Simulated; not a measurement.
KNbO3 under a change: O → Te

Base system: KNbO3 in the cubic perovskite structure (space group Pm-3m, No. 221; a = 3.986 Å).

The change: full substitution O → Te; the structure is relaxed again.

All numbers come from PBEsol, no SOC. Γ-centred 6×6×6 mesh, Fermi–Dirac width 0.05 eV, for the changed cell.

```csv
quantity,base,changed,shift
volume per atom,12.67 Å³,32.53 Å³,+19.86 Å³
density,4.72 g/cm³,5.26 g/cm³,+0.54 g/cm³
lattice parameter a,3.986 Å,5.459 Å,+1.4723 Å
shortest interatomic distance,1.993 Å,2.729 Å,+0.736 Å
band gap,1.53 eV,zero,–
```

No phonon test of stability was made. As relaxed here, KNbTe3 is a hypothetical phase, not in the database extracts checked. The final runs are not spin-polarised. Many cubic perovskites are stable only at high temperature; tilts and polar distortions were not tested. KNbTe3 has a high density of states at the Fermi level and may be magnetic at this level. This is not the structure that KNbO3 has at room temperature and ambient pressure.
